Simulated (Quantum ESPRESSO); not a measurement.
# σxx against uniaxial strain in CsCl-type AuZn (space group 221): C11 (Quantum ESPRESSO, LDA)

```xyz
2
Lattice="3.0481 0.0000 0.0000 0.0000 3.0945 0.0000 0.0000 0.0000 3.0945" Properties=species:S:1:pos:R:3 pbc="T T T"
Zn     1.5240     1.5472     1.5472
Au     0.0000     0.0000     0.0000
```

Method: LDA (PZ), GBRV 1.5 ultrasoft (LDA) pseudopotentials (plane waves; Quantum ESPRESSO). Settings: ecutwfc = 65 Ry; ecutrho = 520 Ry; occupations = smearing; smearing = fd; degauss = 0.0036749 Ry; potentials = {Zn: zn_lda_v1.uspp.F.UPF, Au: au_lda_v1.uspp.F.UPF}; K_POINTS = automatic 22 22 22 0 0 0; conv_thr = 1e-10 Ry; mixing_beta = 0.3. The cell above is the first row's. The rows stretch one cube axis (x) by the strain ε and hold the other two. Stress is positive in tension. In all rows fractional positions and the k mesh are held.

| ε (%) | σxx (GPa) |
|---|---|
| -1.5 | -2.56 |
| -1.0 | -1.62 |
| -0.5 | -0.70 |
| 0.0 | 0.18 |
| 0.5 | 1.01 |
| 1.0 | 1.79 |
| 1.5 | 2.54 |
| 2.0 | ? |

**Question.** Fit σxx against ε with a parabola, and predict the withheld value at ε = 2.0.

**Answer.** Least squares gives σxx = 0.175 + 1.7021·ε - 0.0833·ε². Residuals (row less fit): 0.006, -0.010, -0.003, 0.005, 0.005, -0.004, -0.001; standard error 0.007 (degrees of freedom: 4). The slope at ε = 0, 1.7021 GPa per cent, gives C11 ≈ 100 × 1.7021 = 170 GPa, for the static lattice. At the withheld row, σxx = 0.175 + 1.7021 × 2.0 - 0.0833 × 2.0² = 3.246 GPa. The calculation gives 3.27 GPa, 0.024 GPa above the prediction (0.4 % of the range of σxx in the table). The row lies outside the fitted rows, so this is an extrapolation. From the scatter of the fitted rows alone, a prediction at this place has a standard error of 0.013 GPa, so the miss is 1.9 times that.

Carrying the step between the two nearest rows on in a straight line would have given 3.29, off by 0.02; series whose last step already gives the withheld value aren't shown. The reference cell has the volume at which an earlier scan in this program and functional put its minimum by a fit. The runs keep the symmetry of the cell, so they don't test it for distortions. The unstrained cell stands at a pressure of -0.18 GPa, and the constants belong to that pressure. By symmetry this strain leaves no force on the atoms; the largest in the rows is 0.000 eV/Å. Spin-orbit coupling is off. Without a gap such slopes are sensitive to mesh and smearing. Cutoffs and mesh are single choices, not tested for convergence of this quantity. Series with a scatter that would blur these digits, or in which a gap closes, are not shown. Strain series were run only where this level's volume lies within 10 % of a first guess from the measured size.
